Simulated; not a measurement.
Amorphous carbon (C₆₄)

The cell was made by melting and quenching with the CHGNet potential and then relaxed with DFT. The hot cell started wider than the set density and was brought back towards it in steps. It is the lowest in DFT energy of 2 quenches. It is a model cell: composition and starting density were chosen by hand, and all elements were melted together. The geometry includes D3(BJ) dispersion. It was annealed in between by ab initio MD, 161 steps of 1.0 fs from 2475 K. Cycles of charging and discharging annealed it further.

Calculation: PBE-D3(BJ), scalar-relativistic without spin-orbit coupling (plane waves to 420 eV, PAW). Geometry, pressure, stress and energy are those of the PBE run. Its sampling: a 2×2×2 Γ-centred mesh; Fermi-Dirac width 0.05 eV; no spin polarisation. The levels at the Fermi energy are partly filled. A closed spacing in one fast-quenched cell at PBE doesn't show the material to be a metal.

| Quantity | Value |
|---|---|
| Number of atoms in the cell | 64 |
| Density (volume relaxed, with D3(BJ)) | 2.40 g/cm^3 |
| Volume per atom | 56.2 bohr³ |
| Pressure on a 2×2×2 Γ-centred mesh | 0.13 GPa |
| Largest force and stress component on that mesh (the relaxation ran on one k-point at (1/4, 1/4, 1/4)) | 0.49 eV/Å and 5.8 GPa |
| Energy relative to graphite (lowest mix at this level among the phases computed, not always the ambient ones) | 0.539 eV/atom |
| Gap on a 2×2×2 Γ-centred mesh (PBE) | within the smearing (under twice its width) |

Bonds are counted up to C-C 1.80 Å.

| Quantity | Result |
|---|---|
| Mean coordination of C | 3.19 (52 with 3, 12 with 4) |
| Mean C-C bond | 1.464 Å (spread 0.070 Å, 102 counted) |
| Bond angle at C | mean 115.2°, spread 15.9° |

Its density started from a set value of 2.69 g/cm³. The simulated quench (nominally 410 K/ps over its main leg) is rapid and tends to freeze in more defects than a deposited or slowly cooled glass has. One small periodic cell is one sample of the glass; other quenches scatter about these values. The volume was free in the relaxation, at fixed shape. Stress components on the final sampling reach 5.8 GPa. On a 2×2×2 Γ-centred mesh force components of up to 0.49 eV/Å stay, since the relaxation ran on one k-point at (1/4, 1/4, 1/4). Cycles of charging lowered its energy after that relaxation.
